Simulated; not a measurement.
## Ta under a change: biaxial strain +3.03 %, plane normal [001], relaxed out of plane

Take Ta in the bcc (W type) structure (space group Im-3m, No. 229; a = 3.320 Å; relaxed with 0.1 eV smearing) as the base. Axes: x, y, z lie along the cube axes.

Now apply this change: biaxial strain +3.03 %, plane normal [001], relaxed out of plane (Cartesian); in-plane vectors clamped, the third vector and the atoms free.

Computed with PBE, no SOC. Γ-centred 28×28×28 mesh, Fermi–Dirac width 0.1 eV.

```json
[
 {"quantity": "volume per atom", "base": "18.30 Å³", "changed": "18.71 Å³", "shift": "+0.405 Å³"},
 {"quantity": "shortest interatomic distance", "base": "2.876 Å", "changed": "2.900 Å", "shift": "+0.024 Å"},
 {"quantity": "energy relative to the base (free energy F)", "base": "0 meV/atom", "changed": "+21 meV/atom", "shift": "+21 meV/atom"},
 {"quantity": "pressure (mean of the normal stresses, compression positive)", "base": "0.0 GPa", "changed": "-3.7 GPa", "shift": "-3.7 GPa"},
 {"quantity": "band gap", "base": "zero", "changed": "zero", "shift": "–"},
 {"quantity": "out-of-plane strain", "base": "–", "changed": "-3.71 %", "shift": "–"},
 {"quantity": "ratio −ε⊥/ε∥", "base": "–", "changed": "1.22", "shift": "–"}
]
```

Final structure (turned so that z lies along the plane normal):

```yaml
crystal:
  lattice:
    - [3.42106, 0.00000, 0.00000]
    - [0.00000, 3.42106, 0.00000]
    - [1.71053, -1.71053, 1.59861]
  atoms:
    - { symbol: Ta, position: [0.00000, 0.00000, 0.00000] }
```

Cost of the whole job for the changed cell (relaxation, final SCF and bands): about 3 core-minutes (a rough figure).

Stability against distortions was not tested. The final runs are not spin-polarised.
